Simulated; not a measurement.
Starting structure for C on the 1x1 (10-10) surface of wurtzite AlN (cut with top plane Al + N), one in a 2x1 cell, started at the site 'top N'.

Host crystal: wurtzite AlN, with a band gap (PBE, scalar-relativistic without spin-orbit coupling).

```xyz
33
Lattice="6.2605 0.0000 0.0000 0.0000 5.0182 0.0000 0.0000 0.0000 28.5000" Properties=species:S:1:pos:R:3 pbc="T T T"
Al     1.5651     5.1306     9.9986
Al     4.6954     5.1306     9.9986
N      1.5651     1.8725     9.7801
N      4.6954     1.8725     9.7801
Al     0.0000     2.4583    10.5517
Al     3.1303     2.4583    10.5517
N      0.0000     4.3731    10.6282
N      3.1303     4.3731    10.6282
Al     0.0000     5.0106    12.4874
Al     3.1303     5.0106    12.4874
N      0.0000     1.8946    12.4474
N      3.1303     1.8946    12.4474
Al     1.5651     2.4809    13.3250
Al     4.6954     2.4809    13.3250
N      1.5651     4.3993    13.3470
N      4.6954     4.3993    13.3470
Al     1.5651     4.9900    15.1750
Al     4.6954     4.9900    15.1750
N      1.5651     1.8903    15.1530
N      4.6954     1.8903    15.1530
Al     0.0000     2.5016    16.0126
Al     3.1303     2.5016    16.0126
N      0.0000     4.4037    16.0526
N      3.1303     4.4037    16.0526
Al     0.0000     4.9673    17.9483
Al     3.1303     4.9673    17.9483
N      0.0000     1.8640    17.8718
N      3.1303     1.8640    17.8718
Al     1.5651     2.6215    18.5014
Al     4.6954     2.6215    18.5014
N      1.5651     4.3816    18.7199
N      4.6954     4.3816    18.7199
C      1.5651     4.3816    20.2199
```

All values below come from PBE (plane waves to 420 eV, PAW).

Model: 33-atom slab, 8.9 Å thick at the start under the adsorbate (thin: gaps and levels are the slab's own), 3x4x1 mesh, Fermi-Dirac 0.01 eV, dipole correction, 16 atoms held, the rest relaxed; held to the start's symmetry, so lower structures may exist; spin-polarised, no spin-orbit, no U, no dispersion correction. Held atoms (counted from 1): 1, 2, 3, 4, 5, 6, 7, 8, 9, 10, 11, 12, 13, 14, 15, 16.

Problem. Which atoms move most when this structure relaxes, how far, and what energy is gained?

Solution. the energy falls by 1.91 eV; the adsorbate paired with a surface N atom. The run ends with a moment of 2.0 μB a cell. At the end it is bonded to Al + N. In PBE it is, or lies within 0.03 eV of, the lowest of the starts that converged. Moves over a fifth of the largest (Å, atoms counted from 1):

```tsv
atom	Δx	Δy	Δz
C33	0.00	-0.63	-0.52
Al29	0.00	-0.65	0.37
N31	0.00	0.54	0.23
```

Path of the relaxation:

```csv
step,E − E_final (eV)
1,1.909
3,0.809
5,0.572
7,0.472
10,0.091
12,0.005
14,0.000
16,0.000
```
